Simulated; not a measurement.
**(CdS)2/(HgSe)12 zinc blende (001) superlattice on HgSe (CdS held in this type, which need not be the stable form)**

A (001) superlattice of 2 double layers of CdS and 12 of HgSe (both in the zinc blende type), in-plane lattice that of HgSe; the cell holds Cd2S2Hg12Se12; its two interfaces are unlike, and offsets are their mean (CdS held in this type, which need not be the stable form).

Method: PBE (plane waves to 420 eV, PAW). No spin–orbit coupling; with elements this heavy it can move edges by tenths of an eV. Its k-point mesh 7×7×1, Fermi–Dirac width 0.01 eV.

period: 42.96 Å
in-plane lattice vector: 4.428 Å
strain of bulk CdS held on this lattice, in plane and along the normal: +5.68 %, then -8.52 %
PBE gap of the superlattice over the mesh and listed points off it: under 0.05 eV

```yaml
crystal:
  lattice:
    - [4.42790, 0.00000, 0.00000]
    - [0.00000, 4.42790, 0.00000]
    - [0.00000, 0.00000, 42.96129]
  atoms:
    - { symbol: Cd, position: [0.00000, 0.00000, 0.00297] }
    - { symbol: S, position: [0.50000, 0.00000, 0.03471] }
    - { symbol: Cd, position: [0.50000, 0.50000, 0.06638] }
    - { symbol: S, position: [0.00000, 0.50000, 0.09793] }
    - { symbol: Hg, position: [0.00000, 0.00000, 0.13072] }
    - { symbol: Se, position: [0.50000, 0.00000, 0.16710] }
    - { symbol: Hg, position: [0.50000, 0.50000, 0.20335] }
    - { symbol: Se, position: [0.00000, 0.50000, 0.23975] }
    - { symbol: Hg, position: [0.00000, 0.00000, 0.27609] }
    - { symbol: Se, position: [0.50000, 0.00000, 0.31253] }
    - { symbol: Hg, position: [0.50000, 0.50000, 0.34890] }
    - { symbol: Se, position: [0.00000, 0.50000, 0.38534] }
    - { symbol: Hg, position: [0.00000, 0.00000, 0.42171] }
    - { symbol: Se, position: [0.50000, 0.00000, 0.45813] }
    - { symbol: Hg, position: [0.50000, 0.50000, 0.49451] }
    - { symbol: Se, position: [0.00000, 0.50000, 0.53089] }
    - { symbol: Hg, position: [0.00000, 0.00000, 0.56728] }
    - { symbol: Se, position: [0.50000, 0.00000, 0.60364] }
    - { symbol: Hg, position: [0.50000, 0.50000, 0.64006] }
    - { symbol: Se, position: [0.00000, 0.50000, 0.67639] }
    - { symbol: Hg, position: [0.00000, 0.00000, 0.71284] }
    - { symbol: Se, position: [0.50000, 0.00000, 0.74917] }
    - { symbol: Hg, position: [0.50000, 0.50000, 0.78566] }
    - { symbol: Se, position: [0.00000, 0.50000, 0.82198] }
    - { symbol: Hg, position: [0.00000, 0.00000, 0.85849] }
    - { symbol: Se, position: [0.50000, 0.00000, 0.89480] }
    - { symbol: Hg, position: [0.50000, 0.50000, 0.93126] }
    - { symbol: Se, position: [0.00000, 0.50000, 0.96750] }
```
